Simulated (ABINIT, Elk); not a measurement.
An ABINIT input for a self-consistent single point of MoTe₂ (P1, 6 atoms in the cell) (DFT, PBE, plane waves, PAW (JTH v2.0 PBE PAW)):

```
# MoTe2, JTH v2.0 PBE PAW
pp_dirpath "./"
pseudos "Te.GGA_PBE-JTH.xml, Mo.GGA_PBE-JTH.xml"
acell 3*1.0
rprim
         3.2593996198   -5.6454453035    0.0000000000
         3.2593996198    5.6454453035    0.0000000000
         0.0000000000    0.0000000000   25.8529651658
natom 6
ntypat 2
znucl 52 42
typat 1 1 1 1 2 2
xcart
         3.2052316575    1.7158258365   22.6891827007
         3.3873799458   -1.8455130060    9.9211012353
         3.2802206645   -1.9114235800    3.2001058812
         3.1084568234    1.8480929745   16.0699963233
         3.1665719186    1.8418491120    6.4198600159
         3.4085399682   -1.6488369826   19.2586751939
ecut 544 eV
pawecutdg 1088 eV
pawxcdev 0
ixc 11
occopt 3
tsmear 0.00036749
nband 34
kptopt 1
ngkpt 5 5 1
nshiftk 1
shiftk 0 0 0
nstep 80
tolvrs 1.0e-11
prtwf 0
prtden 0
```

Task: Give the Elk input for the same structure, mesh, smearing and functional.

Result: One input that does it (others would too):

```
tasks
  0

xctype
  20

rgkmax
  7.5

gmaxvr
  14.0

nxoapwlo
  1

rmtscf
  0.87

stype
  3

swidth
  0.000367493

scale
  6.518798985

avec
    0.5000000000   -0.8660254038    0.0000000000
    0.5000000000    0.8660254038    0.0000000000
    0.0000000000    0.0000000000    3.9659092455

atoms
  2   : nspecies
  'Te.in'   : spfname
  4   : natoms; atposl, bfcmt below
  0.3397250000  0.6436560000  0.8776240000    0.0 0.0 0.0
  0.6830840000  0.3561810000  0.3837510000    0.0 0.0 0.0
  0.6724830000  0.3339050000  0.1237810000    0.0 0.0 0.0
  0.3131650000  0.6405250000  0.6215920000    0.0 0.0 0.0
  'Mo.in'   : spfname
  2   : natoms; atposl, bfcmt below
  0.3226330000  0.6488870000  0.2483220000    0.0 0.0 0.0
  0.6689110000  0.3768460000  0.7449310000    0.0 0.0 0.0

ngridk
  5 5 1
```

Basis settings and potentials, where a program has them, do not carry over. This input uses DFT, PBE, all-electron FP-LAPW, Elk's shipped species files, LAPW+lo basis.

The starting cell has typed, rounded lattice constants, without a prior relaxation at this level. Its atoms were displaced at random from the sites of space group no. 194. For this run, on top of that: lattice scaled by 0.98.
